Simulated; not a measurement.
A structure of Bi-slab on MoSe2 (a run towards one local minimum of the spacing) (MoSe2 trigonal-prismatic (1H); the planes next to the gap being Se below and Bi above; layers strained to one cell) off equilibrium:

```xyz
45
Lattice="8.6841 0.0000 0.0000 -4.3420 7.5207 0.0000 0.0000 0.0000 33.6400" Properties=species:S:1:pos:R:3 pbc="T T T"
Se     0.0000     5.0138     8.9673
Se    -2.4662     7.1750     8.9582
Se     2.4901     2.8789     8.9634
Se     3.1048     6.0690     8.9582
Se     4.9458     0.7171     8.9634
Se     5.5902     3.9247     8.9634
Se    -0.6386     1.7973     8.9582
Mo    -0.6170     6.7962    10.6488
Mo     1.2285     1.4578    10.6113
Mo     1.8522     4.6569    10.6488
Mo     6.8073     0.3350    10.6113
Mo     4.3421     2.5069    10.6553
Mo     4.9903     5.7278    10.6113
Mo    -1.2351     3.5882    10.6488
Se     0.0000     5.0138    12.3514
Se    -2.4974     7.2053    12.2615
Se     2.4694     2.8653    12.3293
Se     3.1466     6.0808    12.2615
Se     4.9680     0.7059    12.3293
Se     5.5888     3.9495    12.3293
Se    -0.6492     1.7552    12.2615
Bi     0.0418     2.5541    15.1699
Bi    -2.1511     6.2074    15.1699
Bi     4.3421     2.5069    15.1342
Bi     2.1093     6.2798    15.1699
Bi     0.0000     0.0000    16.8609
Bi    -2.1751     3.7316    16.9093
Bi     4.3192     0.0179    16.9093
Bi     2.1979     3.7711    16.9093
Bi     6.5090     1.2521    19.0810
Bi     4.3452     5.0109    19.0810
Bi     2.1719     1.2576    19.0810
Bi     0.0000     5.0138    19.0850
Bi    -0.0013     2.5095    20.8098
Bi    -2.1681     6.2671    20.8098
Bi     4.3421     2.5069    20.8106
Bi     2.1694     6.2647    20.8098
Bi     0.0000     0.0000    23.0517
Bi    -2.1710     3.7603    23.0523
Bi     4.3421     0.0000    23.0523
Bi     2.1710     3.7603    23.0523
Bi     6.5131     1.2534    24.8316
Bi     4.3421     5.0138    24.8316
Bi     2.1710     1.2534    24.8316
Bi     0.0000     5.0138    24.8344
```

Method: PBE+D3(BJ) (plane waves to 420 eV, PAW). Scalar-relativistic, without spin–orbit coupling; the runs are not spin-polarised. Its k-point mesh 5×5×1, Fermi–Dirac width 0.05 eV. A dipole correction is on.

Q: What forces act on the atoms (eV/Å, in the order given)?

A: 
```json
[
 {"atom": "Se1", "Fx": "0.000", "Fy": "0.000", "Fz": "0.008"},
 {"atom": "Se2", "Fx": "0.013", "Fy": "0.018", "Fz": "-0.140"},
 {"atom": "Se3", "Fx": "0.002", "Fy": "0.041", "Fz": "-0.011"},
 {"atom": "Se4", "Fx": "0.009", "Fy": "-0.020", "Fz": "-0.140"},
 {"atom": "Se5", "Fx": "-0.037", "Fy": "-0.018", "Fz": "-0.011"},
 {"atom": "Se6", "Fx": "0.034", "Fy": "-0.023", "Fz": "-0.011"},
 {"atom": "Se7", "Fx": "-0.022", "Fy": "0.003", "Fz": "-0.140"},
 {"atom": "Mo8", "Fx": "0.026", "Fy": "0.077", "Fz": "-0.115"},
 {"atom": "Mo9", "Fx": "0.087", "Fy": "-0.080", "Fz": "-0.075"},
 {"atom": "Mo10", "Fx": "0.053", "Fy": "-0.061", "Fz": "-0.115"},
 {"atom": "Mo11", "Fx": "0.026", "Fy": "0.116", "Fz": "-0.075"},
 {"atom": "Mo12", "Fx": "0.000", "Fy": "0.000", "Fz": "-0.127"},
 {"atom": "Mo13", "Fx": "-0.113", "Fy": "-0.035", "Fz": "-0.075"},
 {"atom": "Mo14", "Fx": "-0.080", "Fy": "-0.016", "Fz": "-0.115"},
 {"atom": "Se15", "Fx": "0.000", "Fy": "0.000", "Fz": "-0.053"},
 {"atom": "Se16", "Fx": "0.026", "Fy": "-0.049", "Fz": "0.054"},
 {"atom": "Se17", "Fx": "-0.038", "Fy": "0.023", "Fz": "-0.068"},
 {"atom": "Se18", "Fx": "-0.056", "Fy": "0.002", "Fz": "0.054"},
 {"atom": "Se19", "Fx": "-0.001", "Fy": "-0.044", "Fz": "-0.068"},
 {"atom": "Se20", "Fx": "0.039", "Fy": "0.021", "Fz": "-0.068"},
 {"atom": "Se21", "Fx": "0.030", "Fy": "0.047", "Fz": "0.054"},
 {"atom": "Bi22", "Fx": "0.028", "Fy": "0.022", "Fz": "0.315"},
 {"atom": "Bi23", "Fx": "0.005", "Fy": "-0.035", "Fz": "0.315"},
 {"atom": "Bi24", "Fx": "0.000", "Fy": "0.000", "Fz": "0.296"},
 {"atom": "Bi25", "Fx": "-0.033", "Fy": "0.013", "Fz": "0.315"},
 {"atom": "Bi26", "Fx": "0.000", "Fy": "0.000", "Fz": "-0.531"},
 {"atom": "Bi27", "Fx": "0.002", "Fy": "-0.073", "Fz": "-0.367"},
 {"atom": "Bi28", "Fx": "-0.065", "Fy": "0.035", "Fz": "-0.367"},
 {"atom": "Bi29", "Fx": "0.062", "Fy": "0.039", "Fz": "-0.367"},
 {"atom": "Bi30", "Fx": "0.029", "Fy": "-0.043", "Fz": "0.322"},
 {"atom": "Bi31", "Fx": "0.023", "Fy": "0.047", "Fz": "0.322"},
 {"atom": "Bi32", "Fx": "-0.052", "Fy": "-0.004", "Fz": "0.322"},
 {"atom": "Bi33", "Fx": "0.000", "Fy": "0.000", "Fz": "0.283"},
 {"atom": "Bi34", "Fx": "-0.007", "Fy": "-0.010", "Fz": "-0.214"},
 {"atom": "Bi35", "Fx": "-0.005", "Fy": "0.011", "Fz": "-0.214"},
 {"atom": "Bi36", "Fx": "0.000", "Fy": "0.000", "Fz": "-0.216"},
 {"atom": "Bi37", "Fx": "0.012", "Fy": "-0.001", "Fz": "-0.214"},
 {"atom": "Bi38", "Fx": "0.000", "Fy": "0.000", "Fz": "0.607"},
 {"atom": "Bi39", "Fx": "0.017", "Fy": "0.010", "Fz": "0.601"},
 {"atom": "Bi40", "Fx": "0.000", "Fy": "-0.020", "Fz": "0.601"},
 {"atom": "Bi41", "Fx": "-0.017", "Fy": "0.010", "Fz": "0.601"},
 {"atom": "Bi42", "Fx": "-0.002", "Fy": "0.000", "Fz": "-0.298"},
 {"atom": "Bi43", "Fx": "0.001", "Fy": "-0.002", "Fz": "-0.298"},
 {"atom": "Bi44", "Fx": "0.001", "Fy": "0.001", "Fz": "-0.298"},
 {"atom": "Bi45", "Fx": "0.000", "Fy": "0.000", "Fz": "-0.286"}
]
```
